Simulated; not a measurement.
## A computed series for MoP2: element substitutions

Base system: MoP₂ (space group Cmc2_1, No. 36; a = 3.1236 Å, b = 11.1422 Å, c = 4.9520 Å; relaxed here from a cell in a computed database, its experimental status unchecked).

Each row replaces one element on all its sites; cell and atoms are relaxed.

Method: PBEsol, PAW, 420 eV (spin-orbit coupling left out).

```json
[
 {"variant": "base", "density": "6.08 g/cm³", "shortest interatomic distance": "4.087 bohr", "space group": "Cmc2_1 (No. 36)"},
 {"variant": "P → Cl", "density": "4.68 g/cm³", "shortest interatomic distance": "4.394 bohr", "space group": "Cmc2_1 (No. 36)"},
 {"variant": "P → Bi", "density": "___", "shortest interatomic distance": "5.368 bohr", "space group": "Cmc2_1 (No. 36)"},
 {"variant": "P → Si", "density": "6.25 g/cm³", "shortest interatomic distance": "___", "space group": "___"}
]
```

Question: Some entries are withheld; estimate them.

Answer: 
- P → Bi, density: 11.96 g/cm³
- P → Si, shortest interatomic distance: 4.854 bohr
- P → Si, space group: Cmcm (No. 63)

Whether these cells are dynamically stable was not tested. As relaxed here, MoCl2, Bi2Mo and MoSi2 are hypothetical phases, not in the database extracts checked. No Hubbard U is applied, and correlation can decide whether such a compound is a metal. All final runs are without spin polarisation. MoCl2 and MoSi2 changed shape or symmetry markedly on relaxing and may have left the parent's structure type. MoCl2 has a high density of states at the Fermi level and may be magnetic at this level.
